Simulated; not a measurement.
Start of a relaxation of fcc Pt (1 1 0) on ceria (1 1 0) (film strained to the substrate, started from cuts of the bulks and a machine-learned relaxation; slabs Ce8O16 and Pt16, which can lie off the formulas), prepared with a machine-learned potential:

```xyz
40
Lattice="3.8640 0.0000 0.0102 3.8640 5.4645 0.0005 1.0421 -0.5064 28.5160" Properties=species:S:1:pos:R:3 pbc="T T T"
Ce     2.9308    -0.0203     3.1463
Ce     4.8594     2.7098     1.4944
Ce     2.9206    -0.0098     7.0939
Ce     4.8582     2.7169     5.2254
Ce     2.9045     0.0066    10.9649
Ce     4.8446     2.7270     9.0699
Ce     2.8223     0.0355    14.7585
Ce     4.8229     2.7566    12.9567
O      4.8637     1.3527     3.2873
O      2.9426     1.4298     1.4187
O      6.8079     4.0080     1.4246
O      4.8642     4.0735     3.2850
O      4.8524     1.3575     7.1700
O      2.9262     1.3541     5.2249
O      6.7902     4.0819     5.2315
O      4.8517     4.0834     7.1636
O      4.8340     1.3735    11.0608
O      2.9131     1.3621     9.1024
O      6.7753     4.0958     9.1132
O      4.8336     4.1011    11.0683
O      4.8519     1.3855    14.9179
O      2.8878     1.3889    12.9862
O      6.7561     4.1142    13.0098
O      4.8545     4.1727    14.9347
Pt     6.2276     2.8583    18.4842
Pt     2.3575     0.1266    18.4046
Pt     4.2439     4.1753    17.0093
Pt     4.2546     1.4852    17.0243
Pt     2.3375     0.1710    21.3736
Pt     6.2015     2.9060    21.4017
Pt     4.2877     1.5147    19.9210
Pt     4.2878     4.2575    19.9026
Pt     6.1710     2.9237    24.3114
Pt     2.3065     0.1923    24.2985
Pt     4.2529     4.2860    22.8433
Pt     4.2533     1.5513    22.8539
Pt     2.2826     0.1973    27.1581
Pt     6.1494     2.9351    27.1442
Pt     4.2246     1.5584    25.8016
Pt     8.0884     4.2985    25.7954
```

All values below come from PBE (plane waves to 420 eV, PAW). Scalar-relativistic, without spin–orbit coupling; the runs are not spin-polarised; cerium has no Hubbard term. Its k-point mesh 8×5×1, Fermi–Dirac width 0.05 eV.

Held fixed: cell quantities a, b, gamma; free forces relaxed under 0.04 eV/Å.

What does it relax into, and how much energy is released?

The energy falls by 1.837 eV, and the end has space group P1.

```xyz
40
Lattice="3.8634 -0.0007 -0.0648 3.8629 5.4632 -0.1506 0.4904 -0.9050 27.7975" Properties=species:S:1:pos:R:3 pbc="T T T"
Ce     2.2306    -0.2978     2.9248
Ce     4.1293     2.4039     1.0082
Ce     2.2980    -0.2324     6.7993
Ce     4.1964     2.4670     4.8175
Ce     2.3643    -0.1688    10.6527
Ce     4.2630     2.5316     8.6707
Ce     2.4298    -0.1080    14.4618
Ce     4.3295     2.5948    12.5450
O      4.1623     1.0714     2.8614
O      2.1966     1.0526     0.9427
O      6.0600     3.7463     0.8360
O      4.1617     3.7964     2.8184
O      4.2293     1.1346     6.7493
O      2.2640     1.0998     4.8361
O      6.1278     3.8337     4.7286
O      4.2298     3.8637     6.7062
O      4.2969     1.1993    10.6340
O      2.3315     1.1646     8.7211
O      6.1946     3.8989     8.6140
O      4.2959     3.9287    10.5912
O      4.3626     1.2421    14.5265
O      2.3982     1.2255    12.6084
O      6.2611     3.9638    12.5010
O      4.3622     4.0117    14.4835
Pt     6.3565     2.6836    17.9196
Pt     2.4931    -0.0485    18.0149
Pt     4.4018     4.0109    16.5563
Pt     4.4017     1.3127    16.5947
Pt     2.5437     0.0002    20.9382
Pt     6.4067     2.7301    20.8263
Pt     4.4492     1.3379    19.3869
Pt     4.4488     4.0755    19.3513
Pt     6.4589     2.7763    23.7656
Pt     2.5956     0.0508    23.8799
Pt     4.5004     4.1212    22.2904
Pt     4.5005     1.3880    22.3288
Pt     2.6435     0.0768    26.6722
Pt     6.5063     2.8418    26.5605
Pt     4.5521     1.4375    25.2523
Pt     8.4152     4.1680    25.1321
```
